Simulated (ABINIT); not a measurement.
## Worked example: self-consistent single point of Ba3H12Ir2 (P-3m1, 17 atoms in the cell) in ABINIT

Method: PBEsol, norm-conserving pseudopotentials (PseudoDojo nc-sr-04 PBEsol standard) (plane waves; ABINIT).

This input was run:

```
# Ba3(H6Ir)2, PseudoDojo nc-sr-04 PBEsol standard
pp_dirpath "./"
pseudos "Ba.upf, H.upf, Ir.upf"
acell 10.5145117599 10.5145117599 16.9895543776
rprim
         1.0000000000   -0.0000000003    0.0000000000
        -0.4999999997    0.8660254039    0.0000000000
         0.0000000000    0.0000000000    1.0000000000
natom 17
ntypat 3
znucl 56 1 77
typat 1 1 1 2 2 2 2 2 2 2 2 2 2 2 2 3 3
xcart
         0.0000000000    0.0000000000    0.0000000000
         2.7820200040    1.6061999971    3.2212907755
         0.0000000010    3.2123999959    5.7691942245
        -1.2211398592    3.9174254234    3.1192487707
         4.0031598642    0.9011745697    5.8712362292
         0.0000000005    1.8023491417    3.1192487707
         2.7820200045    3.0162508513    5.8712362292
         1.2211398615    3.9174254226    3.1192487707
         1.5608801435    0.9011745704    5.8712362292
         2.7820200036    0.2651675568    7.8440183528
         0.0000000014    4.5534324362    1.1464666472
         3.9433881648    2.2767162169    7.8440183528
        -1.1613681598    2.5418837761    1.1464666472
         1.6206518436    2.2767162176    7.8440183528
         1.1613681613    2.5418837754    1.1464666472
         2.7820200040    1.6061999971    6.8314200273
         0.0000000010    3.2123999959    2.1590649727
      Angstrom
ecut 980 eV
occopt 1
nband 41
kptopt 1
ngkpt 6 6 3
nshiftk 1
shiftk 0 0 0
nstep 80
tolvrs 1.0e-10
prtwf 0
prtden 0
enunit 1
```

Output, abridged:

```
 Symmetries : space group P-3 m 1 (#164); Bravais hP (primitive hexag.)

 -outvars: echo values of preprocessed input variables --------
            acell      1.0514511760E+01  1.0514511760E+01  1.6989554378E+01 Bohr
             ecut      3.60143389E+01 Hartree
           enunit           1
              ixc     -116133
         kptrlatt        6    0    0      0    6    0      0    0    3
          kptrlen      5.09686631E+01
            natom          17
            nband          41
            ngfft          60      60      96
             nkpt          17
            nstep          80
             nsym          12
           ntypat           3
            rprim      1.0000000000E+00 -3.0000000000E-10  0.0000000000E+00
                      -4.9999999970E-01  8.6602540390E-01  0.0000000000E+00
                       0.0000000000E+00  0.0000000000E+00  1.0000000000E+00
          spgroup         164
           tolvrs      1.00000000E-10
            typat      1  1  1  2  2  2  2  2  2  2  2  2  2  2  2  3  3
             xred      2.1754288926E-09  2.2057470110E-09  2.1841768394E-09
                       6.6666666884E-01  3.3333333554E-01  3.5830000157E-01
                       3.3333333551E-01  6.6666666887E-01  6.4170000280E-01
                       1.8702000153E-01  8.1298000285E-01  3.4695000152E-01
                       8.1298000282E-01  1.8702000156E-01  6.5305000285E-01
                       1.8702000153E-01  3.7404000092E-01  3.4695000152E-01
                       8.1298000282E-01  6.2596000349E-01  6.5305000285E-01
                       6.2596000346E-01  8.1298000285E-01  3.4695000152E-01
                       3.7404000089E-01  1.8702000156E-01  6.5305000285E-01
                       5.2751500156E-01  5.5030000983E-02  8.7248000381E-01
                       4.7248500279E-01  9.4497000343E-01  1.2752000056E-01
                       9.4497000340E-01  4.7248500282E-01  8.7248000381E-01
                       5.5030000953E-02  5.2751500159E-01  1.2752000056E-01
                       5.2751500156E-01  4.7248500282E-01  8.7248000381E-01
                       4.7248500279E-01  5.2751500159E-01  1.2752000056E-01
                       6.6666666884E-01  3.3333333554E-01  7.5985000332E-01
                       3.3333333551E-01  6.6666666887E-01  2.4015000104E-01
            znucl       56.00000    1.00000   77.00000

== DATASET  1 ==================================================================

 Real(R)+Recip(G) space primitive vectors, cartesian coordinates (Bohr,Bohr^-1):
 R(1)= 10.5145118 -0.0000000  0.0000000  G(1)=  0.0951067  0.0549099  0.0000000
 R(2)= -5.2572559  9.1058343  0.0000000  G(2)=  0.0000000  0.1098197  0.0000000
 R(3)=  0.0000000  0.0000000 16.9895544  G(3)=  0.0000000  0.0000000  0.0588597
 Unit cell volume ucvol=  1.6266377E+03 bohr^3
 Angles (23,13,12)=  9.00000000E+01  9.00000000E+01  1.20000000E+02 degrees

 getcut: wavevector=  0.0000  0.0000  0.0000  ngfft=  60  60  96
         ecut(hartree)=     36.014   => boxcut(ratio)=   2.09164

12 -116133 3 -1 1938                          pspcod,pspxc,lmax,lloc,mmax
     nproj     2     2     2     2

12 -116133 1 -1 1180                          pspcod,pspxc,lmax,lloc,mmax
     nproj     2     1     0     0

12 -116133 3 -1 1304                          pspcod,pspxc,lmax,lloc,mmax
     nproj     2     2     2     2

   9.63293084E+03                                ecore*ucvol(ha*bohr**3)

_setup2: Arith. and geom. avg. npw (full set) are   16792.324   16792.315

--- !BeginCycle
solver: {iscf: 7, nstep: 80, nline: 4, wfoptalg: 0, }
tolerances: {tolvrs: 1.00E-10, }
...

     iter   Etot(hartree)      deltaE(h)  residm     vres2
 ETOT  1  -320.29552398986    -3.203E+02 1.807E-01 6.160E+02
 ETOT  2  -320.25432249680     4.120E-02 3.626E-02 5.961E+03
 ETOT  3  -320.82141333871    -5.671E-01 5.301E-03 1.595E+03
 ETOT  4  -320.96655295842    -1.451E-01 5.791E-03 3.050E+02
 ETOT  5  -321.00060250197    -3.405E-02 2.626E-03 2.002E+00
 ETOT  6  -321.00069881450    -9.631E-05 1.338E-03 8.190E-01
   [... 8 lines left out ...]
 ETOT 15  -321.00079516837    -1.152E-10 6.043E-05 2.697E-07
 ETOT 16  -321.00079516840    -3.467E-11 3.311E-05 5.396E-08
 ETOT 17  -321.00079516841    -1.336E-11 4.477E-05 7.648E-10
 ETOT 18  -321.00079516841     7.276E-12 2.479E-05 4.679E-09
 ETOT 19  -321.00079516840     6.253E-12 3.265E-05 5.267E-11

 At SCF step   19       vres2   =  5.27E-11 < tolvrs=  1.00E-10 =>converged.

 Cartesian components of stress tensor (hartree/bohr^3)
  sigma(1 1)=  1.29839509E-04  sigma(3 2)=  0.00000000E+00
  sigma(2 2)=  1.29839510E-04  sigma(3 1)=  0.00000000E+00
  sigma(3 3)=  1.19195605E-04  sigma(2 1)= -1.74988350E-13

 ----iterations are completed or convergence reached----

 reduced coordinates (array xred) for   17 atoms
       0.000000002175      0.000000002206      0.000000002184
       0.666666668842      0.333333335539      0.358300001565
       0.333333335509      0.666666668872      0.641700002803
       0.187020001534      0.812980002847      0.346950001516
       0.812980002817      0.187020001565      0.653050002853
       0.187020001534      0.374040000923      0.346950001516
       0.812980002817      0.625960003488      0.653050002853
       0.625960003458      0.812980002847      0.346950001516
       0.374040000893      0.187020001565      0.653050002853
       0.527515001564      0.055030000983      0.872480003811
       0.472485002787      0.944970003428      0.127520000557
       0.944970003398      0.472485002817      0.872480003811
       0.055030000953      0.527515001594      0.127520000557
       0.527515001564      0.472485002817      0.872480003811
       0.472485002787      0.527515001594      0.127520000557
       0.666666668842      0.333333335539      0.759850003325
       0.333333335509      0.666666668872      0.240150001043
 cartesian forces (eV/Angstrom) at end:
    1     -0.00000000000000    -0.00000000000000    -0.00000000000000
    2      0.00000000000000    -0.00000000000000    -0.06841674061451
    3      0.00000000000000    -0.00000000000000     0.06841674061451
    4      0.15523174227197    -0.08962308826036    -0.11436014025147
    5     -0.15523174227197     0.08962308826036     0.11436014025147
    6      0.00000000005377     0.17924617641317    -0.11436014025147
    7     -0.00000000005377    -0.17924617641317     0.11436014025147
    8     -0.15523174232575    -0.08962308815281    -0.11436014025147
    9      0.15523174232575     0.08962308815281     0.11436014025147
   10      0.00000000004255     0.14182747191238    -0.10472077193219
   11     -0.00000000004255    -0.14182747191238     0.10472077193219
   12     -0.12282619364704    -0.07091373591364    -0.10472077193219
   13      0.12282619364704     0.07091373591364     0.10472077193219
   14      0.12282619360449    -0.07091373599874    -0.10472077193219
   15     -0.12282619360449     0.07091373599874     0.10472077193219
   16      0.00000000000000    -0.00000000000000    -0.20582216878147
   17     -0.00000000000000    -0.00000000000000     0.20582216878147
 frms,max,avg= 1.0401929E-01 2.0582217E-01   0.000E+00  0.000E+00  0.000E+00 e/A
 length scales= 10.514511759900 10.514511759900 16.989554377600 bohr
              =  5.564039982791  5.564039982791  8.990484960726 angstroms
 Fermi (or HOMO) energy (eV) =   3.00465   Average Vxc (eV)=  -9.08781
 Eigenvalues (   eV  ) for nkpt=  17  k points:
 kpt#   1, nband= 41, wtk=  0.00926, kpt=  0.0000  0.0000  0.0000 (reduced coord)
 -87.01509  -87.01509  -43.80696  -43.80696  -43.80695  -43.80695  -43.80061  -43.80056
 -23.41653  -22.67583  -22.61224   -8.60468   -8.49672   -8.49672   -8.08657   -7.99646
  -7.99646   -7.83162   -7.79944   -7.79944   -2.58495   -1.64379   -0.83507   -0.83507
  -0.58124   -0.58124    0.74265    1.76814    1.76814    2.07748    2.08707    2.08707
   2.84895    2.91165    2.91165    2.94090    2.94090    2.98186    6.74297    6.74297
   7.50006
 prteigrs : prtvol=0 or 1, do not print more k-points.

--- !EnergyTerms
comment             : Components of total free energy in Hartree
kinetic             :  8.99397416280910E+01
hartree             :  9.32306296661558E+01
xc                  : -6.65882062532577E+01
Ewald energy        : -1.78176967573480E+02
psp_core            :  5.92198905874957E+00
local_psp           : -2.88227433474968E+02
non_local_psp       :  2.28994517803087E+01
total_energy        : -3.21000795168401E+02
total_energy_eV     : -8.73487585669258E+03
band_energy         : -4.09249444823407E+01
...

-Cartesian components of stress tensor (GPa)         [Pressure= -3.7156E+00 GPa]
- sigma(1 1)=  3.82000961E+00  sigma(3 2)=  0.00000000E+00
- sigma(2 2)=  3.82000962E+00  sigma(3 1)=  0.00000000E+00
- sigma(3 3)=  3.50685517E+00  sigma(2 1)= -5.14833415E-09

 Calculation completed.
```

The run converged in 19 iterations.

The starting cell comes from a database of computed structures (which also holds hypothetical and non-ambient phases and stackings), without a prior relaxation at this level. Its lattice was rescaled by a random factor within 2.5 % of one. With a pressure of about -4 GPa the cell is away from its equilibrium volume at this level.

Cost on one core of a shared machine: roughly 20 min.
